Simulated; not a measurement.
Zn(S,Se): Zn₂SSe

A 16-atom cell of Zn(S,Se) started in the wurtzite structure, site fractions S 0.500, Se 0.500, short-range order -0.17 among the nearest mixed sites (0 is random, a negative value favours unlike neighbours), space group P1 at the end.

The mixing enthalpy is taken against the end members in the wurtzite type (which need not be the stable form of ZnS and ZnSe), relaxed in the same cell and mesh.

Level of theory: PBE (plane waves to 420 eV, PAW). No spin–orbit coupling; PBE gaps are too small against experiment. Its k-point mesh 3×4×4, Fermi–Dirac width 0.01 eV.

| Quantity | Result |
|---|---|
| volume per atom | 21.81 Å³ |
| Se–Zn bonds (within 1.22 times the sum of covalent radii) | 2.470 Å on average, from 2.453 to 2.489 (16) |
| S–Zn bonds (within 1.22 times the sum of covalent radii) | 2.372 Å on average, from 2.352 to 2.390 (16) |
| mixing enthalpy per site of the mixed sublattice | 15 meV |
| departure of the mean lattice parameter from Vegard's line | under 0.15 %, inside the noise of the relaxations |
| PBE gap over the mesh and listed points off it | 1.54 eV |

```xyz
16
Lattice="7.8946 -0.0009 -0.0002 -0.0008 6.8301 0.0001 -0.0001 0.0001 6.4728" Properties=species:S:1:pos:R:3 pbc="T T T"
Zn    -0.0081     2.2565     0.0740
Zn     3.9561     2.3634     0.0694
Zn     2.0439     5.6578    -0.0407
Zn     5.8540     5.6558     0.0690
Zn     1.9808     1.2274     3.1801
Zn     5.9132     1.1189     3.1766
Zn     4.0110     4.5213     3.2872
Zn    -0.0708     4.5172     3.1796
S     -0.0266     2.2652     2.4294
S      3.9735     2.3026     2.4359
Se     1.9904     5.6847     2.4288
S      5.8977     5.6814     2.4342
Se     1.9994     1.1644     5.6556
Se     5.8946     1.1268     5.6618
S      3.9706     4.5452     5.6641
Se    -0.0192     4.5478     5.6566
```
